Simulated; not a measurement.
Consider the formation energy of Al12Si7O32 (Cm) from the elements. Reaction: 7 Si (diamond) + 12 Al (fcc) + 16 O2 (gas) → Al12Si7O32 (Cm). A negative value means that the right-hand side lies lower. The value is per atom of the solid.

Al12Si7O32 (Cm), 51 atoms in the cell; this is a structure built by hand that this text hasn't matched to a measured one, k-point mesh 4×4×4 on the run's own vectors.
```xyz
51
Lattice="7.8684 0.0640 0.0033 0.0640 7.8658 -0.0640 0.0033 -0.0640 7.8684" Properties=species:S:1:pos:R:3 pbc="T T T"
Si     1.0216     1.0104     0.9314
Si     4.9724     1.0104     4.8821
Si     0.9844     4.9948     4.9193
Si     4.8685     4.9190     1.0353
Si     6.8414     2.9710     2.9129
Al     6.9971     6.8741     6.7783
Si     2.9942     2.9071     6.9307
Si     3.0085     6.8130     2.8952
Al     3.8518     3.9276     3.9940
Al     2.0845     5.9983     0.0011
Al     0.1209     1.9570     5.7828
Al     5.8139     4.0519     5.9281
Al    -0.0244     4.0519     0.0899
Al     5.9026     5.9983     3.8192
Al     2.1633    -0.0217     5.8379
Al     3.9155     1.7606     1.9882
Al     0.0659    -0.0217     3.7405
Al     5.8837     1.8025     0.0200
Al     1.9097     3.9276     2.0520
O      2.0483     2.0489     1.7556
O      3.9940     8.0611     5.6829
O      7.8600     5.9574     3.9634
O      5.9628     3.9176     7.8126
O      0.0487     3.7558     1.9527
O      6.0113     5.8009     5.7157
O      4.0260     2.1622     0.0564
O      1.9262    -0.2267     3.9775
O      1.9437     5.8934     5.9121
O      3.8461     3.8290     2.0576
O      7.8685     2.0674     7.7922
O      6.0659     7.8711     3.9773
O      0.1839     0.1180     5.7199
O      5.8474     2.1622     1.8777
O      3.9956     5.8084     3.8167
O      1.9359     3.9483     0.0119
O      5.9832     2.0674     5.9069
O      8.0892     8.1251     1.9131
O      3.8868     5.5840     7.9020
O      1.9661     4.0490     3.9376
O      3.9510     3.7558     5.8551
O      2.0871     5.8084     1.9082
O     -0.1358     1.9639     3.9274
O      6.0087     0.1249    -0.1049
O      5.8701     5.6480     2.0203
O      7.9048     3.9255     5.8706
O      4.1481     2.0489     3.8554
O      1.9298     7.8072     7.7062
O      3.7888     0.0022     2.1149
O      1.9764     1.9639     6.0396
O      0.1880     5.8009    -0.1076
O      5.8919     3.9483     3.9679
```

Si (diamond, Fd-3m), 2 atoms in the cell, k-point mesh 10×10×10 on the run's own vectors. Conventional cell: a = 5.4700 Å, b = 5.4700 Å, c = 5.4700 Å, α = 90.00°, β = 90.00°, γ = 90.00°.

Al (fcc, Fm-3m), 1 atom in the cell, k-point mesh 26×26×26 on the run's own vectors. Conventional cell: a = b = c = 4.0416 Å, α = β = γ = 90.00°.

An isolated O2 molecule (triplet) in a box of 11 × 11 × 13 Å.

Plane-wave PAW calculations with the program, its default PAW set, cutoff 420 eV. The structures are at rest with PBE; other levels are single points on them. HSE06 runs on coarser k-point meshes, mended by the PBE difference between the two meshes. Some cells are metallic or hold partly filled levels, where a hybrid on a coarse mesh is less sure. Neutral cells; Fermi-Dirac smearing of at most 0.10 eV in the solids, energies taken to zero width. The lattices are those relaxed with PBE, so at other levels the solids can be strained, which adds to the spread. Larger cells are relaxed from a start prepared with the learned potential CHGNet, on a coarser mesh till forces fall under 0.03 eV/Å, which some starts already meet. A dispersion term (D3(BJ), or D4 for r2SCAN) was computed beside these levels and is taken off wherever the name lacks it. No zero-point or thermal terms. Cells are local rest points, mostly with their start's symmetry.

Predict the value from PBE.

-2.76 eV/atom, for 7 Si (diamond) + 12 Al (fcc) + 16 O2 (gas) → Al12Si7O32 (Cm).

List the value at the remaining levels and say how far they part.


| Functional | value (eV/atom) | less PBE |
|---|---|---|
| HSE06 | -2.91 | -0.15 |

The levels shown span 0.15 eV/atom, from HSE06 (-2.91) to PBE (-2.76).
